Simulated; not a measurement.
Rock-salt LaS, treated with PBE0 (PAW).

Settings: plane-wave cutoff 460 eV, 8×8×8 k mesh, Fermi–Dirac smearing 0.05 eV, scalar-relativistic PAW data made under PBE.

Computed points:

| V (Å³/atom) | E − E_lowest (meV/atom) | P (GPa) |
|---|---|---|
| 23.867 | 19.18 | 5.08 |
| 24.594 | 3.31 | 2.00 |
| 25.124 | 0.00 | 0.04 |
| 25.752 | 3.93 | -2.00 |
| 26.380 | 15.37 | -3.79 |

What bulk modulus B0 and pressure derivative B′ does a third-order Birch–Murnaghan fit give?

V0 = 25.136 Å³/atom, B0 = 87.4 GPa, B′ = 4.4 (fit to the energies at full precision).

Note: the relaxation could not lower the start's symmetry, so the cell can be a saddle point above a distorted one.

Spin–orbit coupling is not included.

The computed numbers hold no vibrational or temperature effects.

The program is a first-principles code.
